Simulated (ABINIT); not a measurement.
Input and output of a self-consistent single point for Te2Mo (P-6m2, 3 atoms in the cell) (ABINIT).

Method: PBEsol, norm-conserving pseudopotentials (PseudoDojo nc-sr-04 PBEsol standard) (plane waves; ABINIT).

```yaml
crystal:
  lattice:
    - [3.51715, 0.00000, 0.00000]
    - [-1.75858, 3.04594, 0.00000]
    - [0.00000, 0.00000, 17.31202]
  atoms:
    - { symbol: Te, position: [0.33333, 0.66667, 0.89786] }
    - { symbol: Te, position: [0.33333, 0.66667, 0.10214] }
    - { symbol: Mo, position: [0.00000, 0.00000, 0.00000] }
```

Reference input (self-consistent single point, DFT, LDA (PW92), plane waves, norm-conserving pseudopotentials (PseudoDojo nc-sr-04 LDA standard)): pseudos = [Te.upf, Mo.upf]; ecut = 41 Ha; occopt = 1; ngkpt = 6 6 1; nshiftk = 1; shiftk = 0 0 0; potentials = PseudoDojo nc-sr-04 LDA standard; nband = 25; kptopt = 1; nstep = 100; tolvrs = 1e-12. This run's input differs from it in these lines:

```diff
@@ -1,2 +1,2 @@
-# Te2Mo, PseudoDojo nc-sr-04 LDA standard
+# Te2Mo, PseudoDojo nc-sr-04 PBEsol standard
 pp_dirpath "./"
```

Its files differ too (potentials: PseudoDojo nc-sr-04 LDA standard → PseudoDojo nc-sr-04 PBEsol standard).

Output, abridged:

```
--- !BeginCycle
solver: {iscf: 7, nstep: 100, nline: 4, wfoptalg: 0, }
tolerances: {tolvrs: 1.00E-12, }
...

     iter   Etot(hartree)      deltaE(h)  residm     vres2
 ETOT  1  -275.27163940309    -2.753E+02 1.368E+00 6.983E+04
 ETOT  2  -276.25496304463    -9.833E-01 5.756E-02 9.033E+04
 ETOT  3  -279.39523383815    -3.140E+00 1.537E-02 6.787E+03
 ETOT  4  -279.45868277548    -6.345E-02 1.202E-02 4.423E+03
 ETOT  5  -279.47983873255    -2.116E-02 4.641E-03 3.139E+03
   [... 91 lines left out ...]
 ETOT 97  -279.51946403294    -6.082E-12 9.300E-09 1.304E-07
 ETOT 98  -279.51946403301    -7.066E-11 5.084E-09 1.262E-07
 ETOT 99  -279.51946403293     8.203E-11 7.432E-09 1.464E-08
 ETOT  100  -279.51946403305    -1.208E-10 4.061E-09 4.013E-09

 Cartesian components of stress tensor (hartree/bohr^3)
  sigma(1 1)=  1.78399130E-06  sigma(3 2)=  0.00000000E+00
  sigma(2 2)=  1.78399120E-06  sigma(3 1)=  0.00000000E+00
  sigma(3 3)= -3.87518760E-05  sigma(2 1)=  3.24038188E-14
 scprqt:  WARNING -
  nstep=  100 was not enough SCF cycles to converge;
  potential residual=  4.013E-09 exceeds tolvrs=  1.000E-12

 ----iterations are completed or convergence reached----

 reduced coordinates (array xred) for    3 atoms
       0.333333333333      0.666666666667      0.897860000001
       0.333333333333      0.666666666667      0.102139999999
   [... lines left out ...]
 Fermi (or HOMO) energy (hartree) =   0.00275   Average Vxc (hartree)=  -0.18694
   [... lines left out ...]
 Eigenvalues (hartree) for nkpt=   7  k points:
   0.12183
 prteigrs : prtvol=0 or 1, do not print more k-points.

--- !EnergyTerms
kinetic             :  1.36219923538984E+02
hartree             :  4.96990982814083E+02
xc                  : -5.89444038012243E+01
Ewald energy        :  2.73924366381526E+02
psp_core            :  3.29561498611904E+00
local_psp           : -1.08027913316267E+03
non_local_psp       : -5.07268147898631E+01
total_energy        : -2.79519464033051E+02
total_energy_eV     : -7.60611143214481E+03
band_energy         : -4.15791073743375E+01
...

-Cartesian components of stress tensor (GPa)         [Pressure=  3.4505E-01 GPa]
- sigma(1 1)=  5.24868272E-02  sigma(3 2)=  0.00000000E+00
- sigma(2 2)=  5.24868244E-02  sigma(3 1)=  0.00000000E+00
- sigma(3 3)= -1.14011936E+00  sigma(2 1)=  9.53353102E-10

 Calculation completed.
```

The run ended unconverged after 100 iterations. 

The starting cell comes from a database of computed structures (which also holds hypothetical and non-ambient phases and stackings), without a prior relaxation at this level. Its lattice was rescaled by a random factor within 2.5 % of one.

Cost on one core of a shared machine: roughly 20 min.
